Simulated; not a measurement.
Band offset of GaAs/ZnSe (110) on GaAs by the potential line-up, from a (110) superlattice of 12 layers of GaAs and 8 of ZnSe (both in the zinc blende type), in-plane lattice that of GaAs; the cell holds Ga12As12Zn8Se8; the substrate's cell, relaxed on its own mesh, departs from cubic by 0.1 %. Offsets are the edge of ZnSe less that of GaAs.

Methods: PBE (plane waves to 420 eV, PAW); HSE06 (plane waves to 420 eV, PAW). Geometries and values that name no level are of the first. Scalar-relativistic, without spin–orbit coupling; PBE gaps are too small against experiment. Its k-point mesh 8×6×1, Fermi–Dirac width 0.01 eV. HSE06 ran on meshes of its own (5×4×5); its edges and gaps are taken over the mesh and over extra points off it, mostly where PBE has its edges.

| quantity (eV) | GaAs | ZnSe |
|---|---|---|
| valence edge over the bulk's mean potential (HSE06) | 1.198 | 0.721 |
| conduction edge over the same (HSE06) | 2.193 | 2.955 |

In the superlattice the mean electrostatic potential energy in ZnSe lies -0.480 eV against that in GaAs (PBE).

Question: Work out the offsets and the type of alignment.

Answer: Valence: 0.721 − (1.198) + (-0.480) = -0.957 eV. Conduction: 2.955 − (2.193) + (-0.480) = +0.282 eV. The junction is type I (straddling).
